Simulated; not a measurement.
ZnS (F-43m), PBEsol with spin-orbit coupling, rigid bands: Condition of this run: hydrostatic pressure 10 GPa (the target of the relaxation). band gap 2.51 eV, N_c = 2.12e18 cm⁻³ and N_v = 4.26e19 cm⁻³ at 300 K, conductivity masses of 0.199 mₑ (electrons) and 0.745 mₑ (holes). Take k_BT = 0.02585 eV.

### Question
What thermal injection velocity √(2k_BT/πm) limits a ballistic channel?

### Answer
1.21e7 cm/s for electrons and 6.23e6 cm/s for holes, a ratio of √(m_h/m_e) = 1.93, for dilute carriers.

### Question
Find the intrinsic carrier density and the intrinsic Fermi level.

### Answer
n_i = √(N_c N_v) exp(−E_g/2k_BT) = 9.50e18 × exp(−48.55) = 7.8e-3 cm⁻³. The level lies (k_BT/2) ln(N_v/N_c) = 39 meV from mid-gap (positive towards the conduction band). Each 0.1 eV added to the gap lowers n_i by a factor of 6.9.

### Question
A film of it is 8 nm thick. Estimate the confinement energies in an infinite well.

### Answer
ħ²π²/(2m t²) = 0.376 eV·nm²/(m/mₑ × t²) gives 29.5 meV for electrons and 7.89 meV for holes, so the gap would widen to about 2.55 eV. Finite barriers and nonparabolic bands lower this, and with several valleys or bands the heaviest mass along the normal sets the lowest level, not this average.

Rigid, parabolic bands with the computed gap; masses take one relaxation time for all states.
